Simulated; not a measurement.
Step 3 of the relaxation of Co on the Si site in beta Si3N4, charge −1: positions (Å) and forces (eV/Å). The numbers are results of PBE, PAW (plane waves to 420 eV), not measurements. 2×2×2 shifted k-points, spin-polarised from a moment of 4 μB. The relaxation began from the geometry relaxed at the charge before, with small random moves.

```
84
Lattice="7.6637 0.0000 0.0000 0.0000 13.2739 0.0000 0.0000 0.0000 8.7798" Properties=species:S:1:pos:R:3:forces:R:3 pbc="T T T"
Co     0.2511     2.7198     0.7342   -0.0032   -0.0612   -0.0114
Si     1.4137     5.5019     0.7352   -0.1050   -0.1120   -0.0071
Si     1.6076     8.1759     2.2017   -0.0121   -0.0885   -0.0029
Si     2.2334    11.7482     0.7328   -0.0047    0.0935    0.0450
Si     2.4490     1.1507     2.2141    0.0596    0.1862    0.0582
Si     3.6207     3.9276     2.1977   -0.0660   -0.0475   -0.0836
Si     4.0451     9.3342     0.7331    0.0030    0.0071    0.0264
Si     5.2218    12.1155     0.7305    0.0202    0.1445    0.1083
Si     5.4311     1.5164     2.1872    0.0957    0.1679   -0.0443
Si     6.0500     5.1312     0.7314    0.0923   -0.1642   -0.0159
Si     6.2678     7.8060     2.1979    0.0019   -0.1219   -0.0487
Si     7.4537    10.5808     2.1956   -0.0084    0.0040    0.0134
N     -0.0065     4.5767     0.7377    0.0420   -0.0353   -0.0215
N      0.0004     8.8508     2.1986    0.0040    0.0440   -0.0028
N      1.0891     2.1573     2.3182   -0.0008   -0.0229   -0.0427
N      1.3890    11.2823     2.1976   -0.0062   -0.0096   -0.0133
N      1.4547     6.4462     2.2106    0.0497    0.1740    0.0288
N      2.4305     0.2014     0.7352   -0.0501   -0.1406   -0.0411
N      2.4459     8.6311     0.7340    0.0300    0.0322   -0.0033
N      2.8159     4.4567     0.7343   -0.0096    0.0193   -0.0061
N      3.8331     2.2055     2.2094   -0.0347   -0.0316    0.0214
N      3.8342    11.0584     0.7351   -0.0269   -0.0728   -0.0343
N      4.8558     8.8326     2.2016   -0.0181    0.0135    0.0054
N      5.2094     4.6587     2.1941   -0.0080    0.0815    0.0871
N      5.2467    13.0476     2.2085   -0.0443   -0.2054   -0.0068
N      6.1919     6.8791     0.7313   -0.0375    0.1668    0.0361
N      6.2040     1.9163     0.7312   -0.0751   -0.0444   -0.0199
N      6.6377    11.0824     0.7332    0.0290   -0.0245   -0.0387
Si     0.2138     2.6726     3.6667   -0.1203   -0.0026   -0.0366
Si     1.3926     5.4681     3.6592   -0.0536   -0.1729   -0.0453
Si     1.6040     8.1649     5.1240   -0.0075   -0.0910   -0.0321
Si     2.2347    11.7288     3.6657    0.0577    0.1501   -0.0252
Si     2.4258     1.1538     5.1252    0.0315    0.1340   -0.0506
Si     3.6123     3.9376     5.1209    0.0797   -0.0414    0.0524
Si     4.0469     9.3255     3.6652   -0.0133    0.0406   -0.0189
Si     5.2206    12.1018     3.6641   -0.0121    0.1631   -0.0196
Si     5.4250     1.5306     5.1216    0.1388    0.1504   -0.0490
Si     6.0629     5.0940     3.6544   -0.0226   -0.1803   -0.0352
Si     6.2771     7.7872     5.1229   -0.0132   -0.1290    0.0226
Si     7.4507    10.5698     5.1229    0.0078    0.0039   -0.0344
N      0.0011     4.4151     3.6706    0.0836    0.1678   -0.0427
N     -0.0009     8.8400     5.1230    0.0095    0.0712    0.0051
N      1.0042     2.1624     5.1247    0.0631    0.0072    0.0214
N      1.3837    11.2713     5.1226   -0.0189   -0.0353    0.0424
N      1.4210     6.4293     5.1224    0.0224    0.1562    0.0000
N      2.4519     0.1761     3.6756   -0.0224   -0.2117    0.0104
N      2.4464     8.6306     3.6661    0.0159    0.0241    0.0121
N      2.8117     4.4527     3.6601   -0.0511    0.0652    0.0306
N      3.8193     2.2085     5.1202   -0.0891   -0.0332    0.0295
N      3.8364    11.0464     3.6679   -0.0295   -0.1086    0.0212
N      4.8602     8.8097     5.1233   -0.0100    0.0314   -0.0011
N      5.2132     4.6515     5.1225    0.0041    0.0532   -0.0296
N      5.2635    13.0607     5.1222   -0.0304   -0.1688    0.0467
N      6.2491     6.8374     3.6568   -0.0103    0.1309   -0.0191
N      6.2621     1.9855     3.6594   -0.0077   -0.0464    0.0768
N      6.6371    11.0738     3.6606    0.0385   -0.0480    0.0333
Si     0.2097     2.6777     6.5818   -0.0199    0.0323   -0.0097
Si     1.3938     5.4750     6.5881   -0.0665   -0.2410    0.0536
Si     1.6074     8.1772     8.0460   -0.0127   -0.1223    0.0334
Si     2.2360    11.7304     6.5811   -0.0091    0.1053   -0.0225
Si     2.4476     1.1494     8.0335    0.0197    0.2141   -0.0126
Si     3.6125     3.9262     8.0477    0.0591    0.0556    0.0523
Si     4.0455     9.3265     6.5813    0.0120   -0.0175   -0.0035
Si     5.2197    12.1028     6.5831    0.0041    0.1481   -0.0834
Si     5.4295     1.5188     8.0544    0.0984    0.2019    0.0919
Si     6.0590     5.0948     6.5902    0.0330   -0.1479    0.0689
Si     6.2662     7.8089     8.0482    0.0208   -0.1635    0.0035
Si     7.4529    10.5827     8.0487    0.0155   -0.0208    0.0227
N      0.0021     4.4238     6.5818    0.0174    0.0423    0.0187
N      0.0006     8.8516     8.0464   -0.0039    0.0745    0.0021
N      1.0848     2.1541     7.9279    0.0211   -0.0101    0.0696
N      1.3877    11.2875     8.0489   -0.0104   -0.0509   -0.0177
N      1.4578     6.4468     8.0398    0.0336    0.2011   -0.0428
N      2.4501     0.1759     6.5727    0.0130   -0.1977   -0.0080
N      2.4471     8.6273     6.5819    0.0230    0.0606   -0.0209
N      2.8087     4.4547     6.5830   -0.0048    0.0259   -0.0295
N      3.8300     2.2075     8.0357   -0.0315   -0.1201   -0.0362
N      3.8359    11.0460     6.5765   -0.0187   -0.0695    0.0053
N      4.8552     8.8344     8.0445   -0.0281    0.0350   -0.0053
N      5.2069     4.6580     8.0489   -0.0602    0.0476   -0.0298
N      5.2433    13.0492     8.0370   -0.0291   -0.1837   -0.0592
N      6.2433     6.8386     6.5900    0.0166    0.1574   -0.0055
N      6.2608     1.9897     6.5816   -0.0493   -0.0722   -0.0032
N      6.6373    11.0744     6.5833    0.0003   -0.0198    0.0179
```

The cell's energy here lies 0.014 eV above the relaxed end, reached after 6 steps.
